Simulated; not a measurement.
Base system: Mg₂FeH₆ (space group Fm-3m, No. 225).

```cif
data_H24Fe4Mg8
_chemical_formula_sum 'Mg8 Fe4 H24'
_space_group_name_H-M_alt 'Fm-3m'
_space_group_IT_number 225
_space_group_name_Hall '-F 4 2 3'
_cell_length_a 6.34405
_cell_length_b 6.34405
_cell_length_c 6.34405
_cell_angle_alpha 90.000
_cell_angle_beta 90.000
_cell_angle_gamma 90.000
loop_
_atom_site_label
_atom_site_type_symbol
_atom_site_symmetry_multiplicity
_atom_site_Wyckoff_symbol
_atom_site_fract_x
_atom_site_fract_y
_atom_site_fract_z
_atom_site_occupancy
Mg1 Mg 8 c 0.25000 0.25000 0.25000 1
Fe1 Fe 4 a 0.00000 0.00000 0.00000 1
H1 H 24 e 0.00000 0.00000 0.24439 1
```
(The calculation used a cell of 9 atoms; values per cell refer to that cell.)

Calculations: PBEsol/PAW, no spin-orbit coupling.

For the base:

The volume per atom is 7.09 Å³. The band gap comes out as 1.80 eV.

One thing is altered: a hydrostatic pressure of 0.7 GPa.

### Question
What does the calculation give for the volume per atom and band gap after the change?

### Answer
The volume per atom shrinks by 0.06 Å³ (7.09 Å³ → 7.03 Å³); the band gap remains 1.80 eV.

Each relaxation kept the symmetry of its starting cell; stability was not tested. Starting moments died away in a run here; a magnetic solution may still exist. No spin polarisation for Mg2FeH6.
